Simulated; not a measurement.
**Pressure series in ZnCu2SnSe4**

Consider ZnCu₂SnSe₄ (space group I-42m, No. 121; a = 5.7642 Å, c = 11.5213 Å).

Cell and atoms are relaxed at each pressure.

All numbers come from PBE (PAW; 420 eV plane waves; no spin-orbit coupling), earlier PAW set.

Computed cases, in order: 0 GPa (base); pressure 3 GPa; pressure 7 GPa; pressure 15 GPa; pressure 30 GPa.

### Question
Between which two neighbouring cases does the band gap open or close?

### Answer
Between pressure 15 GPa (zero) and pressure 30 GPa (0.19 eV). The whole series: 0 GPa (base): zero; pressure 3 GPa: zero; pressure 7 GPa: zero; pressure 15 GPa: zero; pressure 30 GPa: 0.19 eV.

Load acts through the strain it causes; cell and atoms are relaxed under it. Whether these cells are dynamically stable was not tested. Competing high-pressure phases were not computed. All final runs are without spin polarisation. A zero or small gap of ZnCu2SnSe4 can be the functional's error rather than a property of the material.
